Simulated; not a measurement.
# Effect of 1 layer on CeO2

Take CeO2 in the fluorite structure (space group Fm-3m, No. 225; a = 5.4379 Å) as the base. Axes: x, y, z lie along the cube axes.

One thing is altered: a free-standing slab of 1 layer (3 atoms, 3 a layer) is cut normal to [111], with 15 Å of vacuum and the in-plane cell held at bulk; forces were under the threshold from the start, so the atoms kept their bulk positions.

All numbers come from r2SCAN, no spin-orbit coupling, earlier PAW set. Γ-centred 10×10×1 mesh, Fermi–Dirac width 0.05 eV, for the changed cell.

* **Layer's space group (with vacuum)**: P-3m1 (No. 164)
* **Shortest interatomic distance**: 2.355 Å (base 2.355 Å)
* **Band gap**: 2.06 eV (base 2.16 eV)
* **Gap character**: indirect, K–Γ (36 % along) → Γ
* **Smallest direct gap**: 2.13 eV (base 2.26 eV)
* **Thickness between the outermost nuclei**: 1.57 Å

Final structure:

```
CELL_PARAMETERS angstrom
      3.84518     0.00000     0.00000
      1.92259     3.33003     0.00000
      0.00000     0.00000    16.56979
ATOMIC_POSITIONS crystal
  O  0.66667 0.16667 0.45263
  Ce 0.33333 0.83333 0.50000
  O  0.00000 0.50000 0.54737
```

Stability against distortions was not tested. Seeded moments were not kept for the base. All final runs are without spin polarisation. k-point labels follow each cell's own Brillouin zone.
